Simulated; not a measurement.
**A computed series for ZrC: response to strain**

Base system: ZrC in the rock salt structure (space group Fm-3m, No. 225; relaxed with 0.1 eV smearing).

```
CELL_PARAMETERS angstrom
      0.00000     2.33454     2.33454
      2.33454     0.00000     2.33454
      2.33454     2.33454     0.00000
ATOMIC_POSITIONS crystal
  Zr 0.00000 0.00000 0.00000
  C  0.50000 0.50000 0.50000
```

Strains are applied to the cell and any free atomic positions relax.

The values are results of DFT with PBEsol, PAW potentials and a 420 eV plane-wave cutoff, no spin-orbit coupling, not measurements.

Candidates:
(a) isotropic strain −2.00 %
(b) isotropic strain +0.50 %
(c) isotropic strain −3.00 %
(d) isotropic strain −2.50 %

Notes on the quantities. energy relative to the base: free energy F.

Task: Order them by energy relative to the base, lowest first.

Result: (b) isotropic strain +0.50 % (+2.1 meV/atom), (a) isotropic strain −2.00 % (+36 meV/atom), (d) isotropic strain −2.50 % (+57 meV/atom), (c) isotropic strain −3.00 % (+83 meV/atom)

Stability against distortions was not tested. The final runs are not spin-polarised.
